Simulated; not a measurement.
Band offset of AlAs/ZnSe (001) on AlAs by the potential line-up, from a (001) superlattice of 6 double layers of AlAs and 6 of ZnSe (both in the zinc blende type), in-plane lattice that of AlAs; at each interface one plane holds the two cations half and half, in a 2x1 pattern; the cell holds Zn12Al12As12Se12. Offsets are the edge of ZnSe less that of AlAs.

Levels used, each named beside its values: PBE (plane waves to 420 eV, PAW); HSE06 (plane waves to 420 eV, PAW). Geometries and values that name no level are of the first. Spin–orbit coupling is left out; PBE gaps are too small against experiment. Its k-point mesh 3×6×1, Fermi–Dirac width 0.01 eV. HSE06 ran on meshes of its own (5×5×4); its edges and gaps are taken over the mesh and over extra points off it, mostly where PBE has its edges.

```csv
quantity (eV),AlAs,ZnSe
valence edge over the bulk's mean potential (HSE06),0.611,0.738
conduction edge over the same (HSE06),2.743,2.995
```

In the superlattice the mean electrostatic potential energy in ZnSe lies -1.083 eV against that in AlAs (PBE).

Q: Work out the offsets and the type of alignment.

A: Valence: 0.738 − (0.611) + (-1.083) = -0.956 eV. Conduction: 2.995 − (2.743) + (-1.083) = -0.831 eV. The junction is type II (staggered).
